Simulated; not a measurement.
# Defect calculation: H interstitial started on Te in hexagonal Ge2Sb2Te5 (Kooi stacking)

Level of theory: PBE-D3(BJ), PAW (plane waves to 420 eV). Set-up: 81-site cell; 2×2×2 Γ-centred k-points; start: bound to Te(2), open side; no spin–orbit coupling; the functional leaves the host a gap of only about 0.11 eV (12×12×2 k-points in the primitive cell); energies good to tenths of an eV; relaxed from one start, so a lower configuration may exist.

Neighbours after relaxation, in Å: of the H atom: Sb 1.81, Te 1.99.

The name describes the start; the neighbours show where the atoms ended.

```csv
charge,moment (μB),largest move off a lattice site (Å)
0†,quenched,0.46
```

† Not settled in this cell, so no level is given: charge 0: a level filled in part.

Starting moments that weren't kept: charge 0 began with 1 μB and ended with 0.0.
